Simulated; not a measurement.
**TiSi2: response to strain**

The reference is TiSi2 (space group Fddd, No. 70; a = 4.8062 Å, b = 8.2647 Å, c = 8.5654 Å). Axes: x, y, z lie along a, b, c of the conventional cell.

Strains are applied to the cell and any free atomic positions relax; under biaxial strain the out-of-plane vector relaxes too; under stress the whole cell relaxes.

The values are results of plane-wave PAW DFT at the PBE level (unnamed code 420 eV), scalar-relativistic without spin-orbit coupling, not measurements.

Notes on the quantities. pressure: mean of the normal stresses, compression positive; energy relative to the base: free energy F.

| change | shortest interatomic distance | pressure | energy relative to the base | space group |
|---|---|---|---|---|
| base | 2.535 Å | 0.0 GPa | 0 meV/atom | Fddd (No. 70) |
| biaxial strain −2.91 %, plane normal [001], relaxed out of plane | 2.527 Å | 7.4 GPa | +27 meV/atom | Fddd (No. 70) |
| biaxial strain −0.52 %, plane normal [001], relaxed out of plane | 2.533 Å | (withheld) | +0.8 meV/atom | Fddd (No. 70) |
| isotropic strain −5.29 % | 2.405 Å | 33.1 GPa | +191 meV/atom | Fddd (No. 70) |
| isotropic strain +4.09 % | 2.633 Å | -13.3 GPa | +83 meV/atom | Fddd (No. 70) |
| uniaxial strain ε_zz = −0.66 % | (withheld) | 1.1 GPa | +0.7 meV/atom | Fddd (No. 70) |
| uniaxial strain ε_zz = +1.07 % | 2.552 Å | -1.7 GPa | +2.0 meV/atom | Fddd (No. 70) |
| uniaxial stress, 2 GPa tension along x | 2.536 Å | – | +0.6 meV/atom | Fddd (No. 70) |
| tensor shear ε_xz = +3.30 % | (withheld) | 0.3 GPa | +20 meV/atom | C2/c (No. 15) |
| tensor shear ε_xz = +1.26 % | 2.520 Å | 0.1 GPa | (withheld) | C2/c (No. 15) |

Complete the table.


- biaxial strain −0.52 %, plane normal [001], relaxed out of plane, pressure: 1.2 GPa
- uniaxial strain ε_zz = −0.66 %, shortest interatomic distance: 2.524 Å
- tensor shear ε_xz = +3.30 %, shortest interatomic distance: 2.499 Å
- tensor shear ε_xz = +1.26 %, energy relative to the base: +2.9 meV/atom

Without a gap, meshes like the base's 13×13×13 leave anisotropic stresses uncertain by several tenths of a GPa, and small strain energies with them. Stability under load was not tested beyond the relaxation. The final runs are not spin-polarised.
